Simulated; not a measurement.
Start of a relaxation of (MgO)6/(VN)6 rock salt (001) superlattice on VN:

```xyz
24
Lattice="2.9095 0.0000 0.0000 0.0000 2.9095 0.0000 0.0000 0.0000 25.3344" Properties=species:S:1:pos:R:3 pbc="T T T"
Mg     0.0000     0.0000     0.0000
O      1.4547     1.4547     0.0000
Mg     1.4547     1.4547     2.1621
O      0.0000     0.0000     2.1621
Mg     0.0000     0.0000     4.3242
O      1.4547     1.4547     4.3242
Mg     1.4547     1.4547     6.4863
O      0.0000     0.0000     6.4863
Mg     0.0000     0.0000     8.6483
O      1.4547     1.4547     8.6483
Mg     1.4547     1.4547    10.8104
O      0.0000     0.0000    10.8104
V      0.0000     0.0000    12.9216
N      1.4547     1.4547    12.9216
V      1.4547     1.4547    14.9819
N      0.0000     0.0000    14.9819
V      0.0000     0.0000    17.0422
N      1.4547     1.4547    17.0422
V      1.4547     1.4547    19.1026
N      0.0000     0.0000    19.1026
V      0.0000     0.0000    21.1629
N      1.4547     1.4547    21.1629
V      1.4547     1.4547    23.2232
N      0.0000     0.0000    23.2232
```

The numbers are results of PBE (plane waves to 420 eV, PAW), not measurements. Scalar-relativistic, without spin–orbit coupling; the runs are not spin-polarised. Its k-point mesh 13×13×2, Fermi–Dirac width 0.05 eV.

Held fixed: cell quantities a, b, angles; free forces relaxed under 0.02 eV/Å.

### Question
What does it relax into, and how much energy is released?

### Answer
The energy falls by 0.672 eV, and the end has space group P4/nmm, which the start had and the run cannot lower.

```xyz
24
Lattice="2.9095 0.0000 0.0000 0.0000 2.9095 0.0000 0.0000 0.0000 25.8327" Properties=species:S:1:pos:R:3 pbc="T T T"
Mg     0.0000     0.0000     0.0603
O      1.4547     1.4547     0.0597
Mg     1.4547     1.4547     2.2431
O      0.0000     0.0000     2.2438
Mg     0.0000     0.0000     4.4223
O      1.4547     1.4547     4.4222
Mg     1.4547     1.4547     6.6007
O      0.0000     0.0000     6.6009
Mg     0.0000     0.0000     8.7799
O      1.4547     1.4547     8.7792
Mg     1.4547     1.4547    10.9627
O      0.0000     0.0000    10.9634
V      0.0000     0.0000    13.3220
N      1.4547     1.4547    13.1246
V      1.4547     1.4547    15.1562
N      0.0000     0.0000    15.3318
V      0.0000     0.0000    17.4989
N      1.4547     1.4547    17.3237
V      1.4547     1.4547    19.3569
N      0.0000     0.0000    19.5321
V      0.0000     0.0000    21.6996
N      1.4547     1.4547    21.5241
V      1.4547     1.4547    23.5338
N      0.0000     0.0000    23.7313
```
